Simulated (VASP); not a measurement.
**ZrN: energy against the displacement of an atom**

ZrN (rock salt, Fm-3m, 11.807 Å³/atom and stress up to 0.07 GPa in the relaxed cell, cube axes along x, y and z) under a displacement u of the N atom at (2.277, 2.277, 2.277) Å, one of the 2 atoms in the cell, and of all its periodic images, along (0, 0, 1). PBEsol in VASP (plane waves, PAW), 600 eV, 16×16×16 Γ-centred mesh, Methfessel-Paxton smearing 0.10 eV; the cell and the other atoms are held.

Here q stands for square of the displacement and y for E less E0.

| square of the displacement (Å²) | E less E0 (meV/cell) |
|---|---|
| 0.0000 | 0.0 |
| 0.0004 | 2.1 |
| 0.0016 | 8.7 |
| 0.0049 | 27.1 |
| 0.0324 | ? |

Task: Fit y against q with a straight line, and predict the withheld value at q = 0.0324.

Result: Means: q 0.0017250, y 9.47. About the means, the sum of products is 0.082172 and the sum of squares of q is 1.4827e-5; the slope is their ratio. Least squares gives y = -0.08 + 5542·q. Residuals (row less fit): 0.08, -0.04, -0.09, 0.02; standard error 0.09 (degrees of freedom: 2). By symmetry the energy is the same for u and −u. Twice the slope is the force constant of this zone-centre displacement, 11.08 ± 0.05 eV/Å². At the withheld row, y = -0.08 + 5542 × 0.0324 = 179.48 meV/cell. The calculation gives 180.8 meV/cell, 1.32 meV/cell above the prediction (0.7 % of the range of y in the table). The row lies outside the fitted rows, so this is an extrapolation. From the scatter of the fitted rows alone, a prediction at this place has a standard error of 0.72 meV/cell, so the miss is 1.8 times that.

A polynomial of degree 2 through the 6 other runs of the series gives 181.1 there. In a metal these values are sensitive to mesh and smearing; energies are taken to zero smearing, stresses follow the free energy. The runs aren't spin-polarised. For ZrN: the electron count is odd and the run is not spin-polarised, which forces a metal. Rows are the converged runs of the series near zero and its far end, less any whose ions stayed unrelaxed beside relaxed ones; series whose fitted rows scatter by over a few per cent of the range, as at a crossing or softening among them, aren't shown in this form. Most that stay on the fit to the last digits aren't either.
